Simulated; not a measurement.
## A computed series for Ni: response to strain

Base system: Ni in the fcc (Cu type) structure (space group Fm-3m, No. 225; ferromagnetic; relaxed with 0.1 eV smearing).

```yaml
crystal:
  lattice:
    - [0.00000, 1.76032, 1.76032]
    - [1.76032, 0.00000, 1.76032]
    - [1.76032, 1.76032, 0.00000]
  atoms:
    - { symbol: Ni, position: [0.00000, 0.00000, 0.00000] }
```

Cartesian axes are those of the cell as printed.

Strains are applied to the cell and any free atomic positions relax; under biaxial strain the out-of-plane vector relaxes too.

The values are results of Kohn–Sham DFT with the PBE functional, run with PAW and 420 eV plane waves, no SOC, not measurements.

Notes on the quantities. pressure: mean of the normal stresses, compression positive; energy relative to the base: free energy F.

| case | pressure | energy relative to the base | space group | shortest interatomic distance |
|---|---|---|---|---|
| base | 0.0 GPa | 0 meV/atom | Fm-3m (No. 225) | 4.704 bohr |
| biaxial strain +0.90 %, plane normal [001], relaxed out of plane | -1.4 GPa | +1.3 meV/atom | I4/mmm (No. 139) | 4.701 bohr |
| biaxial strain −4.60 %, plane normal [110], relaxed out of plane | 12.1 GPa | +57 meV/atom | Immm (No. 71) | 4.488 bohr |
| biaxial strain −4.53 %, plane normal [110], relaxed out of plane | 11.9 GPa | +56 meV/atom | Immm (No. 71) | 4.491 bohr |
| biaxial strain −1.77 %, plane normal [111], relaxed out of plane | [?] | [?] | R-3m (No. 166) | [?] |
| isotropic strain −5.54 % | 51.1 GPa | +0.231 eV/atom | Fm-3m (No. 225) | 4.444 bohr |
| isotropic strain +1.14 % | -6.2 GPa | +7.5 meV/atom | Fm-3m (No. 225) | 4.758 bohr |
| isotropic strain +4.54 % | -18.9 GPa | +105 meV/atom | Fm-3m (No. 225) | 4.918 bohr |
| uniaxial strain ε_zz = +0.99 % | -1.9 GPa | +0.9 meV/atom | I4/mmm (No. 139) | 4.704 bohr |
| tensor shear ε_xz = −2.71 % | 0.7 GPa | +13 meV/atom | Immm (No. 71) | 4.577 bohr |

### Question
Complete the table.

### Answer

- biaxial strain −1.77 %, plane normal [111], relaxed out of plane, pressure: 5.5 GPa
- biaxial strain −1.77 %, plane normal [111], relaxed out of plane, energy relative to the base: +9.5 meV/atom
- biaxial strain −1.77 %, plane normal [111], relaxed out of plane, shortest interatomic distance: 4.621 bohr

The magnetic state is the one reached from the starting moments; the real material's order can differ, and small cells can't hold many antiferromagnetic ones. No phonon test of stability was made.
